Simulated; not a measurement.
```
CELL_PARAMETERS angstrom
      2.85770     0.00000     0.00000
     -1.42885     2.47484     0.00000
      0.00000     0.00000    11.71359
ATOMIC_POSITIONS crystal
  Al 0.00000 0.00000 0.00107
  Al 0.66667 0.33333 0.20137
  Al 0.33333 0.66667 0.40000
  Al 0.00000 0.00000 0.59863
  Al 0.66667 0.33333 0.79893
```

Calculation: PBE (plane waves to 420 eV, PAW). Spin–orbit coupling is left out. Its k-point mesh 27×27×10, Fermi–Dirac width 0.1 eV.

Which polytype is this, and how does it compare with the cubic form?

Al 5H (hccch), stacking ACBAC, hexagonality 40 %, space group P-3m1 (a stacking that need not occur in nature); +11 meV/atom against 3C.
